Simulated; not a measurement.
Base system: MoSe$_{2}$ in the 2H-MoS2 type structure (space group P6_3/mmc, No. 194; layered, stacked along the Cartesian z axis).

```
MoSe2
1.0
    3.30492     0.00000     0.00000
   -1.65246     2.86214     0.00000
    0.00000     0.00000    13.09141
Mo Se
2 4
Direct
  0.33333   0.66667   0.25000
  0.66667   0.33333   0.75000
  0.33333   0.66667   0.62343
  0.66667   0.33333   0.12343
  0.66667   0.33333   0.37657
  0.33333   0.66667   0.87657
```

Cartesian axes are those of the cell as printed.

The values are results of r2SCAN+rVV10, PAW, 500 eV (without spin-orbit coupling), earlier PAW set, not measurements.

Now apply this change: the cell is scaled by 0.9729 in all directions, atoms relaxed at fixed cell.

Question: Predict the stress tensor and what it implies for the stiffness.

Answer: Stress of the strained cell less that of the base (GPa, compression positive):
```
   7.72    0.00    0.00
   0.00    7.72    0.00
   0.00    0.00    2.89
```

Then B = −ΔP/(ΔV/V₀) with ΔV/V₀ = -0.0791 gives secant stiffness values (nonlinear terms included at this strain): B (at held cell shape, above the free-shape value) ≈ 77 GPa.

As a check, the harmonic strain energy −½ V₀ Δσ:ε is 32 meV/atom; the computed energy rise is 29 meV/atom.

Whether these cells are dynamically stable was not tested.
